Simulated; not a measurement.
## Mg2Sn under a change: pressure 4.5 GPa

Consider Mg$_{2}$Sn (space group Fm-3m, No. 225; a = 6.664 Å).

One thing is altered: cell and atoms relaxed at a pressure of 4.5 GPa.

Computed with LDA, PAW, 420 eV (spin-orbit coupling left out). Γ-centred 12×12×12 mesh, Fermi–Dirac width 0.05 eV.

* **Volume per atom**: 22.73 Å³ (base 24.66 Å³)
* **Density**: 4.07 g/cm³ (base 3.76 g/cm³)
* **Lattice parameter a**: 6.486 Å (base 6.664 Å)
* **Shortest interatomic distance**: 2.808 Å (base 2.886 Å)
* **Enthalpy H = E + PV relative to the base's energy**: +0.66 eV/atom
* **Band gap**: zero (base zero)
* **Valley order (the lowest conduction-band minima on the path, energy above the VBM, named in the base's zone)**: X along ⟨100⟩ 0.02 eV; L along ⟨111⟩ 1.08 eV

Load acts through the strain it causes; cell and atoms are relaxed under it. Stability against distortions was not tested. Gaps under 0.05 eV, about the width of the smearing, are given as zero.
